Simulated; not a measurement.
The reference is Ge in the diamond structure (space group Fd-3m, No. 227; a = 5.762 Å). Axes: x, y, z lie along the cube axes.

Structures relaxed with PBE, PAW, 420 eV (scalar-relativistic without spin-orbit coupling).

Base:

Simulated powder pattern, Cu Kα1, λ = 1.54056 Å (kinematic, ideal powder, no thermal factors, no anomalous dispersion; the 14 strongest lines at most, above 2 %, up to 2θ = 90°):

| 2θ (°) | I/Imax (%) | hkl |
|---|---|---|
| 26.78 | 100 | (111) |
| 44.44 | 75 | (220) |
| 52.64 | 46 | (311) |
| 64.66 | 12 | (400) |
| 71.29 | 18 | (331) |
| 81.83 | 24 | (422) |
| 88.00 | 14 | (333) |

Modification: the cell is stretched by 0.50 % along z with no lateral relaxation, atoms relaxed at fixed cell.

After the change:

Simulated powder pattern, Cu Kα1, λ = 1.54056 Å (kinematic, ideal powder, no thermal factors, no anomalous dispersion; the 14 strongest lines at most, above 2 %, up to 2θ = 90°):

| 2θ (°) | d (Å) | I/Imax (%) | hkl |
|---|---|---|---|
| 26.73 | 3.332 | 100 | (111) |
| 44.32 | 2.042 | 50 | (202) |
| 44.44 | 2.037 | 25 | (220) |
| 52.41 | 1.744 | 15 | (113) |
| 52.62 | 1.738 | 30 | (311) |
| 64.29 | 1.448 | 4.1 | (004) |
| 64.66 | 1.440 | 8.0 | (400) |
| 71.09 | 1.325 | 12 | (313) |
| 71.27 | 1.322 | 5.9 | (331) |
| 81.50 | 1.180 | 8.1 | (224) |
| 81.75 | 1.177 | 16 | (422) |
| 87.49 | 1.114 | 3.4 | (115) |
| 87.82 | 1.111 | 3.4 | (333) |
| 87.98 | 1.109 | 6.8 | (511) |

The indices refer to the base's conventional cell; one index is shown for lines that coincide. The space group is now I4_1/amd (No. 141).

The cells carry an imposed strain or load. No phonon test of stability was made.
